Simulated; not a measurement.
Input:

End structure of the (0001) surface of WC-type MoN in its 1x1 cell (cut with top plane N, bottom plane N):

```xyz
7
Lattice="2.8716 0.0000 0.0000 -1.4358 2.4869 0.0000 0.0000 0.0000 28.0000" Properties=species:S:1:pos:R:3 pbc="T T T"
N      0.0000     1.6579    10.0019
Mo     0.0000     0.0000    11.1156
N      0.0000     1.6579    12.6371
Mo     0.0000     0.0000    14.0000
N      0.0000     1.6579    15.3629
Mo     0.0000     0.0000    16.8844
N      0.0000     1.6579    17.9981
```

Model: 7-atom slab, Mo3N4, 8.6 Å thick at the start (thin: gaps and levels are the slab's own), 12x12x1 mesh, Fermi-Dirac 0.1 eV, dipole correction, all atoms relaxed; start symmetry kept, larger cells not searched; no spin, no spin-orbit, no U.

**Question.** Estimate the work function of the top face that PBE returns for this input.

**Answer.** 6.89 eV
